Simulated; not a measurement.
VBiO4, response to strain

Base system: VBiO₄ (space group I4_1/a, No. 88; a = 5.1072 Å, c = 11.5758 Å). Axes: x, y, z lie along a, b, c of the conventional cell.

Strains are applied to the cell and any free atomic positions relax; under biaxial strain the out-of-plane vector relaxes too.

Level of theory: PBEsol (plane waves to 420 eV, PAW, scalar-relativistic without spin-orbit coupling).

Notes on the quantities. energy relative to the base: free energy F.

```tsv
change	band gap	energy relative to the base	shortest interatomic distance
base	2.13 eV	0 meV/atom	3.258 bohr
biaxial strain +3.53 %, plane normal [001], relaxed out of plane	(withheld)	+19 meV/atom	(withheld)
isotropic strain −0.63 %	2.07 eV	+2.0 meV/atom	3.251 bohr
tensor shear ε_xy = +3.56 %	2.08 eV	+14 meV/atom	3.236 bohr
```

Task: Complete the table.

Result: 
- biaxial strain +3.53 %, plane normal [001], relaxed out of plane, band gap: 2.16 eV
- biaxial strain +3.53 %, plane normal [001], relaxed out of plane, shortest interatomic distance: 3.276 bohr

With Bi present, leaving out spin-orbit coupling can change the band edges. Whether these cells are dynamically stable was not tested. Seeded moments were not kept for the base. The final runs are not spin-polarised.

The program is an electronic-structure code.
